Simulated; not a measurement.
```yaml
crystal:
  lattice:
    - [3.21722, 0.00000, 0.00000]
    - [-1.60861, 2.78619, 0.00000]
    - [0.00000, 0.00000, 62.97568]
  atoms:
    - { symbol: Ga, position: [0.00000, 0.00000, 0.99997] }
    - { symbol: N, position: [0.00000, 0.00000, 0.03128] }
    - { symbol: Ga, position: [0.66667, 0.33333, 0.04159] }
    - { symbol: N, position: [0.66667, 0.33333, 0.07293] }
    - { symbol: Ga, position: [0.33333, 0.66667, 0.08328] }
    - { symbol: N, position: [0.33333, 0.66667, 0.11462] }
    - { symbol: Ga, position: [0.00000, 0.00000, 0.12497] }
    - { symbol: N, position: [0.00000, 0.00000, 0.15630] }
    - { symbol: Ga, position: [0.66667, 0.33333, 0.16668] }
    - { symbol: N, position: [0.66667, 0.33333, 0.19798] }
    - { symbol: Ga, position: [0.00000, 0.00000, 0.20832] }
    - { symbol: N, position: [0.00000, 0.00000, 0.23963] }
    - { symbol: Ga, position: [0.66667, 0.33333, 0.24997] }
    - { symbol: N, position: [0.66667, 0.33333, 0.28129] }
    - { symbol: Ga, position: [0.00000, 0.00000, 0.29160] }
    - { symbol: N, position: [0.00000, 0.00000, 0.32293] }
    - { symbol: Ga, position: [0.33333, 0.66667, 0.33331] }
    - { symbol: N, position: [0.33333, 0.66667, 0.36461] }
    - { symbol: Ga, position: [0.00000, 0.00000, 0.37492] }
    - { symbol: N, position: [0.00000, 0.00000, 0.40626] }
    - { symbol: Ga, position: [0.66667, 0.33333, 0.41662] }
    - { symbol: N, position: [0.66667, 0.33333, 0.44795] }
    - { symbol: Ga, position: [0.33333, 0.66667, 0.45830] }
    - { symbol: N, position: [0.33333, 0.66667, 0.48964] }
    - { symbol: Ga, position: [0.00000, 0.00000, 0.50001] }
    - { symbol: N, position: [0.00000, 0.00000, 0.53131] }
    - { symbol: Ga, position: [0.33333, 0.66667, 0.54165] }
    - { symbol: N, position: [0.33333, 0.66667, 0.57296] }
    - { symbol: Ga, position: [0.00000, 0.00000, 0.58331] }
    - { symbol: N, position: [0.00000, 0.00000, 0.61462] }
    - { symbol: Ga, position: [0.33333, 0.66667, 0.62493] }
    - { symbol: N, position: [0.33333, 0.66667, 0.65626] }
    - { symbol: Ga, position: [0.66667, 0.33333, 0.66664] }
    - { symbol: N, position: [0.66667, 0.33333, 0.69794] }
    - { symbol: Ga, position: [0.33333, 0.66667, 0.70826] }
    - { symbol: N, position: [0.33333, 0.66667, 0.73959] }
    - { symbol: Ga, position: [0.00000, 0.00000, 0.74995] }
    - { symbol: N, position: [0.00000, 0.00000, 0.78129] }
    - { symbol: Ga, position: [0.66667, 0.33333, 0.79164] }
    - { symbol: N, position: [0.66667, 0.33333, 0.82297] }
    - { symbol: Ga, position: [0.33333, 0.66667, 0.83334] }
    - { symbol: N, position: [0.33333, 0.66667, 0.86464] }
    - { symbol: Ga, position: [0.66667, 0.33333, 0.87499] }
    - { symbol: N, position: [0.66667, 0.33333, 0.90629] }
    - { symbol: Ga, position: [0.33333, 0.66667, 0.91664] }
    - { symbol: N, position: [0.33333, 0.66667, 0.94795] }
    - { symbol: Ga, position: [0.66667, 0.33333, 0.95826] }
    - { symbol: N, position: [0.66667, 0.33333, 0.98960] }
```

The numbers are results of PBE (plane waves to 420 eV, PAW), not measurements. Scalar-relativistic, without spin–orbit coupling; PBE gaps are too small against experiment. Its k-point mesh 9×9×1, Fermi–Dirac width 0.01 eV.

Q: Which polytype is this, and how does it compare with the cubic form?

A: GaN 24R (hccchhhc), stacking ACBACACABACBABABCBACBCBC, hexagonality 50 %, space group R3m (a stacking that need not occur in nature); -2.7 meV/atom against 3C, layer spacing over a = 0.8156 (ideal 0.8165).
